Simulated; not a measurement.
Take LiTaO$_{3}$ (space group R3c, No. 161) as the base.

```
CELL_PARAMETERS angstrom
      2.56833     1.48282     4.60031
     -2.56833     1.48282     4.60031
      0.00000    -2.96565     4.60031
ATOMIC_POSITIONS crystal
  Li 0.70482 0.70482 0.70482
  Li 0.20482 0.20482 0.20482
  Ta 0.98786 0.98786 0.98786
  Ta 0.48786 0.48786 0.48786
  O  0.62250 0.87186 0.26267
  O  0.87186 0.26267 0.62250
  O  0.26267 0.62250 0.87186
  O  0.76267 0.37186 0.12250
  O  0.37186 0.12250 0.76267
  O  0.12250 0.76267 0.37186
```

Cartesian axes are those of the cell as printed.

All numbers come from r2SCAN, PAW, 500 eV (scalar-relativistic without spin-orbit coupling).

Before the change:

The shortest interatomic distance comes out as 1.911 Å and the pressure comes out as 0.0 kbar.

Modification: a pure shear with ε_yz = ε_zy = -0.0395; the atoms relax in the strained cell.

### Question
What happens to the shortest interatomic distance, energy relative to the base and pressure?

### Answer
The shortest interatomic distance falls by 0.0271 Å to 1.883 Å; the energy rises by 21 meV/atom; the pressure (mean of the normal stresses, compression positive) goes from zero to 9.5 kbar.

Whether these cells are dynamically stable was not tested.
